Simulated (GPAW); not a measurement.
Band structure of CdI2 (P-3m1, 3 atoms in the cell).

```yaml
crystal:
  lattice:
    - [4.29101, 0.00000, 0.00000]
    - [-2.14550, 3.71612, 0.00000]
    - [0.00000, 0.00000, 7.30358]
  atoms:
    - { symbol: Cd, position: [0.00000, 0.00000, 0.00000] }
    - { symbol: I, position: [0.33333, 0.66667, 0.23579] }
    - { symbol: I, position: [0.66667, 0.33333, 0.76421] }
```

Method: PBEsol, GPAW PAW datasets PBEsol (made by gpaw-setup) (plane waves; GPAW).

Settings: mode = pw; ecut = 550 eV; xc = PBEsol; kpts = 5 5 3; mesh shift (steps) = 0 0 0; occupations.name = fermi-dirac; occupations.width = 0.01 eV; nbands = -8; convergence.bands = -6; symmetry.symmorphic = false; symmetry.tolerance = 0.0005; maxiter = 120; bandpath_npoints = 40.

The starting cell comes from a database of computed structures (which also holds hypothetical and non-ambient phases and stackings), without a prior relaxation at this level. Spin-orbit coupling is off.

Predict the gap along the standard path and the places of the band edges.

The gap along the path is 2.33 eV, from A to L; the smallest direct gap on it is 2.44 eV. Another conduction valley lies within 0.1 eV, so the order of the valleys is not sure.

Levels in eV from the top of the valence band on the SCF mesh, bands 10 to 17:
```
point     10     11     12     13    14    15    16    17
-----  -----  -----  -----  -----  ----  ----  ----  ----
Γ      -0.27  -0.27  -0.05  -0.05  2.39  4.41  6.28  6.28
M      -1.70  -1.36  -0.52  -0.13  2.54  4.95  6.10  6.63
K      -2.13  -1.87  -0.81  -0.81  2.81  6.77  6.77  7.38
A      -0.33  -0.33   0.01   0.01  3.29  4.40  6.16  6.16
L      -1.26  -1.24  -0.42  -0.28  2.34  4.94  5.87  6.52
H      -2.40  -2.05  -0.33  -0.33  3.28  5.59  5.59  7.15
```
